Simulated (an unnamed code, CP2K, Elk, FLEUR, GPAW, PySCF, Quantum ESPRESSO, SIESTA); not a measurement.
**Se (P1, 3 atoms in the cell) computed with different codes at matched settings**

Self-consistent single point, at a second geometry (atoms moved at random). First geometry:

```
Se
1.0
    2.21035    -3.82843     0.00000
    2.21035     3.82843     0.00000
    0.00000     0.00000     5.00742
Se
3
Direct
  0.00000   0.22500   0.66667
  0.77500   0.77500   0.00000
  0.22500   0.00000   0.33333
```

Second geometry:
```xyz
3
Lattice="2.2103 -3.8284 0.0000 2.2103 3.8284 0.0000 0.0000 0.0000 5.0074" Properties=species:S:1:pos:R:3 pbc="T T T"
Se     0.5260     0.8578     3.3594
Se     3.4242    -0.0138    -0.0020
Se     0.4705    -0.8441     1.6500
```

Shared settings, as the unnamed code writes them: kpoints.mp_grid.grid = 6 6 5; scf.occupations.method = fermi_dirac; scf.occupations.width = 0.01 eV. Potentials and cutoffs stand in the table.

```json
[
 {"code": "PySCF", "model": "PBE, Gaussian basis gth-dzvp-molopt-sr, GTH pseudopotentials gth-pbe, FFT density fitting with multigrid", "ΔF from the first geometry (meV/atom)": "5.1", "pressure (GPa)": "–", "largest force (eV/Å)": "–", "gap on the mesh (eV)": "1.216", "cutoff": "grid 50 Ha"},
 {"code": "unnamed code", "model": "PBE, default PAW files", "ΔF from the first geometry (meV/atom)": "3.9", "pressure (GPa)": "1.18", "largest force (eV/Å)": "0.423", "gap on the mesh (eV)": "1.223", "cutoff": "default"},
 {"code": "Elk", "model": "PBE, all-electron FP-LAPW, Elk's shipped species files, default APW+lo basis", "ΔF from the first geometry (meV/atom)": "4.0", "pressure (GPa)": "–", "largest force (eV/Å)": "–", "gap on the mesh (eV)": "1.220", "cutoff": "default"},
 {"code": "SIESTA", "model": "GGA PBE, numerical atomic orbitals TZP, PseudoDojo PBE standard norm-conserving potentials (rewritten from UPF to PSML)", "ΔF from the first geometry (meV/atom)": "12.0", "pressure (GPa)": "6.48", "largest force (eV/Å)": "1.853", "gap on the mesh (eV)": "1.210", "cutoff": "grid 350 Ry"},
 {"code": "GPAW", "model": "PBE, GPAW PAW datasets PBE (gpaw-data 1.0.1)", "ΔF from the first geometry (meV/atom)": "4.0", "pressure (GPa)": "1.19", "largest force (eV/Å)": "0.438", "gap on the mesh (eV)": "1.219", "cutoff": "550 eV"},
 {"code": "FLEUR", "model": "PBE, all-electron FLAPW (FLEUR), scalar-relativistic valence", "ΔF from the first geometry (meV/atom)": "5.1", "pressure (GPa)": "–", "largest force (eV/Å)": "0.603", "gap on the mesh (eV)": "1.244", "cutoff": "Kmax 3.8 1/bohr"},
 {"code": "Quantum ESPRESSO", "model": "PBE, SSSP 1.1.2 efficiency (PBE) pseudopotentials", "ΔF from the first geometry (meV/atom)": "3.9", "pressure (GPa)": "1.15", "largest force (eV/Å)": "0.428", "gap on the mesh (eV)": "1.223", "cutoff": "40 Ry"},
 {"code": "CP2K", "model": "PBE, GPW, DZVP-MOLOPT-SR-GTH basis, GTH-PBE potentials (GTH_POTENTIALS)", "ΔF from the first geometry (meV/atom)": "5.1", "pressure (GPa)": "1.87", "largest force (eV/Å)": "0.592", "gap on the mesh (eV)": "1.216", "cutoff": "grid 400 Ry"}
]
```

Size of the force on each atom (eV/Å): Sizes of forces hide their directions.

```json
[
 {"code": "unnamed code", "Se1": "0.197", "Se2": "0.246", "Se3": "0.423"},
 {"code": "SIESTA", "Se1": "1.471", "Se2": "1.757", "Se3": "1.853"},
 {"code": "GPAW", "Se1": "0.198", "Se2": "0.261", "Se3": "0.438"},
 {"code": "FLEUR", "Se1": "0.278", "Se2": "0.437", "Se3": "0.603"},
 {"code": "Quantum ESPRESSO", "Se1": "0.197", "Se2": "0.251", "Se3": "0.428"},
 {"code": "CP2K", "Se1": "0.275", "Se2": "0.420", "Se3": "0.592"}
]
```

A dash marks a value that a program does not give, or that is left out as unsure.

Gaps are read on the mesh.

The spread over the programs that give each value: ΔF from the first geometry within 8.1 meV/atom; pressure within 5.33 GPa; largest force within 1.430 eV/Å; gap on the mesh within 0.034 eV.

PySCF, SIESTA and CP2K use small atom-centred bases, whose incompleteness enters pressures, forces and empty levels differently from a plane-wave cutoff. Elk and FLEUR treat all electrons, but the usual bases taken here (sphere radii, linearisation, local orbitals, empty states) were not tested for convergence, so the values are no reference for the others. The unnamed code's pressure is given at a fixed set of plane waves, as the other plane-wave codes print theirs. In the pressure, SIESTA (by 5.30) lies more than 1 GPa from the median of the plane-wave programs. In the force vectors, SIESTA (by 1.559), FLEUR (by 0.210) and CP2K (by 0.194) lie more than 0.08 eV/Å from the median of the plane-wave programs.

The starting cell has typed, rounded lattice constants, without a prior relaxation at this level. Its lattice was rescaled by a random factor within 2.5 % of one. For this run, on top of that: atoms moved at random.

Keys are those of the unnamed code.
